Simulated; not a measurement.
Data:

End structure of the (100) surface of spinel ZnGa2O4 in its 1x1 cell (cut with top plane 2 Ga + 4 O, bottom plane 2 Ga + 4 O), relaxed from an ideal cut (the real face may reconstruct), outermost plane spacing 0.10 Å in the ideal cut (one of several cuts of this face), with 2 Ga, 4 O a cell over the bulk's ratio:

```yaml
crystal:
  lattice:
    - [5.97378, 0.00000, 0.00000]
    - [0.00000, 5.97378, 0.00000]
    - [0.00000, 0.00000, 27.00000]
  atoms:
    - { symbol: O, position: [0.50000, 0.28554, 0.30066] }
    - { symbol: O, position: [0.50000, 0.71446, 0.30066] }
    - { symbol: Ga, position: [0.26229, 0.50000, 0.30963] }
    - { symbol: Ga, position: [0.73771, 0.50000, 0.30963] }
    - { symbol: O, position: [0.00000, 0.29569, 0.30744] }
    - { symbol: O, position: [0.00000, 0.70431, 0.30744] }
    - { symbol: Zn, position: [0.50000, 0.00000, 0.33728] }
    - { symbol: O, position: [0.77308, 0.50000, 0.38232] }
    - { symbol: O, position: [0.22692, 0.50000, 0.38232] }
    - { symbol: Ga, position: [0.00000, 0.75172, 0.38242] }
    - { symbol: Ga, position: [0.00000, 0.24828, 0.38242] }
    - { symbol: O, position: [0.77223, 0.00000, 0.38473] }
    - { symbol: O, position: [0.22777, 0.00000, 0.38473] }
    - { symbol: Zn, position: [0.50000, 0.50000, 0.42395] }
    - { symbol: O, position: [0.00000, 0.77509, 0.45733] }
    - { symbol: O, position: [0.00000, 0.22491, 0.45733] }
    - { symbol: Ga, position: [0.74899, 0.00000, 0.46028] }
    - { symbol: Ga, position: [0.25101, 0.00000, 0.46028] }
    - { symbol: O, position: [0.50000, 0.77487, 0.46477] }
    - { symbol: O, position: [0.50000, 0.22513, 0.46477] }
    - { symbol: Zn, position: [0.00000, 0.50000, 0.50000] }
    - { symbol: O, position: [0.27487, 0.00000, 0.53523] }
    - { symbol: O, position: [0.72513, 0.00000, 0.53523] }
    - { symbol: Ga, position: [0.50000, 0.24899, 0.53972] }
    - { symbol: Ga, position: [0.50000, 0.75101, 0.53972] }
    - { symbol: O, position: [0.27509, 0.50000, 0.54267] }
    - { symbol: O, position: [0.72491, 0.50000, 0.54267] }
    - { symbol: Zn, position: [0.00000, 0.00000, 0.57605] }
    - { symbol: O, position: [0.50000, 0.27223, 0.61527] }
    - { symbol: O, position: [0.50000, 0.72777, 0.61527] }
    - { symbol: Ga, position: [0.25172, 0.50000, 0.61758] }
    - { symbol: Ga, position: [0.74828, 0.50000, 0.61758] }
    - { symbol: O, position: [0.00000, 0.27308, 0.61768] }
    - { symbol: O, position: [0.00000, 0.72692, 0.61768] }
    - { symbol: Zn, position: [0.50000, 0.00000, 0.66272] }
    - { symbol: O, position: [0.79569, 0.50000, 0.69256] }
    - { symbol: O, position: [0.20431, 0.50000, 0.69256] }
    - { symbol: Ga, position: [0.00000, 0.76229, 0.69037] }
    - { symbol: Ga, position: [0.00000, 0.23771, 0.69037] }
    - { symbol: O, position: [0.78554, 0.00000, 0.69934] }
    - { symbol: O, position: [0.21446, 0.00000, 0.69934] }
```

Slab: 41 atoms, Ga12O24Zn5, 10.8 Å thick at the start; k 5x5x1, smearing 0.025 eV, dipole-corrected; all atoms relaxed; held to the start's symmetry, so lower structures may exist; no spin (no spin-polarised run to compare, though such a face may carry moments), no spin-orbit, no U. The slab shows no gap over 0.04 eV on its mesh.

Predict the ionisation potential (bulk valence edge below the top vacuum level) from the program with PBE.

7.19 eV

What work function of the top face does PBE give?

7.02 eV
